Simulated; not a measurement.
Structure of amorphous Si$_{40}$Ge$_{8}$ (periodic cell):

```xyz
48
Lattice="10.3714 -0.2248 0.0492 -0.2248 9.8199 0.0958 0.0492 0.0958 10.1026" Properties=species:S:1:pos:R:3 pbc="T T T"
Si     5.4430     3.8782     9.0621
Si     7.3477     4.2265     2.1724
Si     8.9107     9.0200     8.8290
Si     8.0211     5.1052     6.6108
Si     5.6200     0.5350     6.2966
Si     0.4578     2.3614     6.0516
Si     5.9969     4.2418     5.4743
Si     6.9212     2.1040     5.0462
Si     2.6565     8.2213     0.4431
Si     8.5749     2.6736     6.6492
Si     3.0924     0.6423     1.0615
Si     7.3097     5.4320     8.8523
Si     8.3011     9.0087     1.0069
Si     7.7236     1.4032     1.0370
Si     8.3976     2.3929     3.1173
Si     2.5579     6.0023     3.5077
Si     1.4287     4.3138     4.8338
Si     2.7515     1.2852     8.9115
Si     5.4141     3.2639     1.2464
Si     8.6227     5.5684     0.8142
Si     4.2625     5.2333     2.0450
Si     9.4476     7.4882     2.2788
Si     5.8087     7.2306     8.6864
Si     1.2242     6.9498     1.7836
Si     4.7204     7.1841     0.7069
Si     1.1456     0.3528     4.8393
Si     2.3107     8.7210     8.1709
Si     3.9321     7.1032     7.3242
Si     6.9023     8.9547     7.6440
Si     9.8173     7.9807     4.6185
Si     1.2315     4.9140     8.9269
Si     6.0807     8.7357     1.8711
Si     3.4653     5.0680     8.3283
Si     3.0742     9.4605     5.8641
Si     4.6131     2.1358     7.6933
Si     3.8131     7.4319     4.9705
Si     0.4129     4.8848     0.9988
Si     0.9457     2.6778     8.3250
Si     0.3220     3.3427     2.8364
Si     6.0262     5.5049     3.5363
Ge     5.1124     1.1152     2.4117
Ge     3.6768     3.8440     6.2185
Ge     7.7491     7.6829     5.8048
Ge     6.0380     7.8116     4.0836
Ge     9.0831     1.6851     8.8663
Ge     0.3032     7.2831     8.0503
Ge    -0.0429     6.1662     5.7823
Ge     1.2925     1.1674     2.5602
```

Level of theory: PBE, scalar-relativistic without spin-orbit coupling (plane waves to 420 eV, PAW).

It comes from a melt-quench run on a machine-learned potential (CHGNet), relaxed afterwards by DFT. The hot cell started wider than the set density and was brought back towards it in steps. It is the lowest in DFT energy of 2 quenches. It is a model cell: composition and starting density were chosen by hand, and all elements were melted together. No dispersion term was used. A short ab initio anneal came between quench and relaxation. Its density started from a set value of 2.73 and ended at 2.75 g/cm³. Cooling (nominally 100 K/ps over its main leg) ran many orders faster than in experiment, which tends to leave more defects and strain. One small periodic cell is one sample of the glass; other quenches scatter about these values. Volume and shape were free in the relaxation. On a 2×2×2 Γ-centred mesh force components of up to 0.28 eV/Å stay, since the relaxation ran on one k-point at (1/4, 1/4, 1/4).

Neighbours within Si-Si 2.70 Å, Si-Ge 2.80 Å, Ge-Ge 2.76 Å count as bonded.

Problem. Give the coordination numbers, mean bond lengths and angles.

Solution. 
```
Item                                                    Value
-----------------------  ------------------------------------
Mean coordination of Si  4.05 (1 with 3, 36 with 4, 3 with 5)
Mean coordination of Ge             3.75 (2 with 3, 6 with 4)
Mean Si-Si bond          2.388 Å (spread 0.065 Å, 68 counted)
Mean Si-Ge bond          2.498 Å (spread 0.109 Å, 26 counted)
Mean Ge-Ge bond           2.491 Å (spread 0.061 Å, 2 counted)
Bond angle at Si                    mean 108.4°, spread 15.7°
Bond angle at Ge                    mean 108.7°, spread 15.9°
```

Problem. Which atoms depart from the most common coordination of their element?

Solution. Si4 has 5 (Si12 2.37 Å, Si7 2.48 Å, Si10 2.49 Å, Ge47 2.57 Å, Ge43 2.71 Å); Si14 has 3 (Si13 2.36 Å, Si15 2.40 Å, Ge45 2.63 Å); Si17 has 5 (Si16 2.43 Å, Si39 2.48 Å, Si6 2.50 Å, Ge47 2.55 Å, Ge42 2.68 Å); Si27 has 5 (Si9 2.44 Å, Si28 2.44 Å, Ge46 2.47 Å, Si18 2.54 Å, Si34 2.54 Å); Ge41 has 3 (Si19 2.46 Å, Si11 2.48 Å, Si32 2.58 Å); Ge48 has 3 (Si39 2.40 Å, Si11 2.40 Å, Si26 2.42 Å).
